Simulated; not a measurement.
## Sn: alloy series

Consider Sn in the diamond structure (space group Fd-3m, No. 227; a = 6.5688 Å).

The other end (x = 1) is Si in the diamond structure (space group Fd-3m, No. 227): 20.17 Å³/atom, gap 0.78 eV.

Si replaces a fraction x of Sn; each row is one arrangement (x, atoms in the cell, starting space group or random), fully relaxed.

Calculations: r2SCAN, no SOC, earlier PAW set.

Notes on the quantities. deviation of the volume from the linear: Vegard-type) interpolation.

| change | band gap | shortest interatomic distance | deviation of the volume from the linear |
|---|---|---|---|
| base | zero | 284.4 pm | – |
| x(Si) = 0.125, 8 atoms, R3m | zero | 261.0 pm | -0.6 % |
| x(Si) = 0.375, 8 atoms, Pmm2 | zero | 248.3 pm | -2.4 % |
| x(Si) = 0.5, 6 atoms, Imm2 | zero | 245.0 pm | -2.6 % |
| x(Si) = 0.5, 8 atoms, Pmm2 | zero | 239.6 pm | -3.2 % |
| x(Si) = 0.5, 8 atoms, R-3m | 0.64 eV | 234.6 pm | -2.1 % |
| x(Si) = 0.75, 4 atoms, P-4m2 | 0.39 eV | 239.9 pm | -2.3 % |

These are small ordered cells, not random alloys; other orderings at the same x differ. No phonon test of stability was made. All final runs are without spin polarisation. Gaps under 0.05 eV, about the width of the smearing, are given as zero. A zero or small gap of Sn7Si, Sn5Si3 and SnSi can be the functional's error rather than a property of the material.
